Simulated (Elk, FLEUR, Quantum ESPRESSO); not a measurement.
## TbRu3 (Pm-3m, 4 atoms in the cell) computed with different codes at matched settings

Self-consistent single point.

```
TbRu3
1.0
    4.05756     0.00000     0.00000
    0.00000     4.05756     0.00000
    0.00000     0.00000     4.05756
Tb Ru
1 3
Cartesian
  0.00000   0.00000   0.00000
  0.00000   2.02878   2.02878
  2.02878   0.00000   2.02878
  2.02878   2.02878   0.00000
```
Moments meant for the start (each program seeds them in its own way; μB, in the order of the atoms Tb Ru Ru Ru): 6.0 0.0 0.0 0.0.

All programs got the same cell, k-point mesh and kind of occupations, and a start with the moment on Tb alone, though not of the same size in each (FLEUR: 5.0 μB) (in Elk's words: spinpol = true; swidth = 0.00499791 Ha); potentials, basis and cutoffs are each program's usual ones.

```json
[
 {"code": "Elk", "model": "LDA (PW92), all-electron FP-LAPW, Elk's shipped species files, default APW+lo basis", "size of the net moment (μB/atom)": "1.59", "cutoff": "default"},
 {"code": "Quantum ESPRESSO", "model": "LDA (PZ), SSSP 1.1.2 efficiency (PBE) pseudopotentials", "size of the net moment (μB/atom)": "1.58", "cutoff": "60 Ry"},
 {"code": "FLEUR", "model": "LDA (Perdew-Zunger), all-electron FLAPW (FLEUR), scalar-relativistic valence", "size of the net moment (μB/atom)": "1.59", "cutoff": "Kmax 4 1/bohr"}
]
```

The spread over the programs that give each value: size of the net moment within 0.01 μB/atom.

The starting cell comes from a database of computed structures (which also holds hypothetical and non-ambient phases and stackings), without a prior relaxation at this level. On Elk's run: Spin-orbit coupling is off. With one magnetic atom in the cell only a parallel order is possible. With U or open f shells several self-consistent states can exist. The f electrons are in the valence without U or exact exchange, which can misplace them near the Fermi level. Spin-orbit terms, which matter for f shells, are left out. Values depend on the basis (sphere radii, cutoffs, local orbitals), which need not be converged.

Why do the programs differ, and what cannot be compared?

Differences of this kind can come from the potentials, where these differ, and from what each basis and cutoff leave unconverged. The valence holds different numbers of electrons (Quantum ESPRESSO 67, FLEUR 61). The zero of total energies and Fermi levels follows the potentials and each program's conventions, so they are not compared here. Elk and FLEUR treat all electrons, but the usual bases taken here (sphere radii, linearisation, local orbitals, empty states) were not tested for convergence, so the values are no reference for the others. The same LDA comes in different parametrisations, which differ slightly. Site moments depend on each program's spheres or projections; the total moment of the cell does not.

Left out of this page: unnamed code (with a known weakness of the program); GPAW (failed or unconverged).
